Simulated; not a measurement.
# CoTe2 (space group Pnnm, No. 58; non-magnetic)

Space group Pnnm (No. 58); a = 5.2586 Å, b = 6.1918 Å, c = 3.8619 Å, α = 90.00°, β = 90.00°, γ = 90.00°

```json
[
 {"atom": "Co", "site": "2a", "symmetry": "..2/m", "x": "0.0000", "y": "0.0000", "z": "0.0000"},
 {"atom": "Te", "site": "4g", "symmetry": "..m", "x": "0.2294", "y": "0.3604", "z": "0.0000"}
]
```

Method: PBEsol (plane waves to 420 eV, PAW, no SOC). Γ-centred 9×8×12 mesh, Fermi–Dirac width 0.05 eV.

The volume per atom is 20.96 Å³. The density is 8.30 g/cm³, the band gap is zero and the total energy is -6298.903 eV/atom (σ→0; compares only within this code and set-up).

No phonon test of stability was made. Seeded moments were not kept for the base. All final runs are without spin polarisation.

The program is a quantum-chemistry and plane-wave code.
